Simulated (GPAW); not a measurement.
# A short convergence ladder for ZnS (R3m, 2 atoms in the cell)

```yaml
crystal:
  lattice:
    - [0.00000, 2.71853, 2.71853]
    - [2.71853, 0.00000, 2.71853]
    - [2.71853, 2.71853, 0.00000]
  atoms:
    - { symbol: Zn, position: [0.00531, 0.00531, 0.00531] }
    - { symbol: S, position: [0.25000, 0.25000, 0.25000] }
```

Base method: PBE, GPAW PAW datasets PBE (gpaw-data 1.0.1) (plane waves; GPAW).

Base settings: mode = pw; ecut = 800 eV; xc = PBE; kpts = 3 3 3; mesh shift (steps) = 0 0 0; occupations.name = fermi-dirac; occupations.width = 0.02 eV; nbands = -4; convergence.bands = -2; symmetry.symmorphic = false.

**The relaxed cell against the cutoff**

On ZnS (F-43m, 2 atoms in the cell): atoms on their sites.

In this ladder: convergence.density = 1e-05 e/electron; optimizer = LBFGS; fmax = 0.02 eV/Å.

The mesh stays at the base's, so the ladder's end is converged at best in this setting alone.

The gap is left out on so coarse a mesh.

```csv
ecut,relaxed volume (Å³/atom),relaxation steps
400 eV,20.221,2
480 eV,20.420,2
560 eV,20.492,2
680 eV,20.503,2
800 eV,20.509,2
960 eV,20.511,2
1200 eV,20.513,2
1600 eV,20.515,2
```

Coarsest ecut that holds the relaxed volume within 0.041 Å³/atom of the last step, with all finer ones: 560 eV; the step before is off by 0.095 Å³/atom.

At the lowest cutoff the cell relaxes to a volume 1.4 % smaller than at the highest.

On the base run: the starting cell has typed, rounded lattice constants, without a prior relaxation at this level. Its lattice was rescaled by up to half a per cent. One atom was moved a little off its site on purpose.
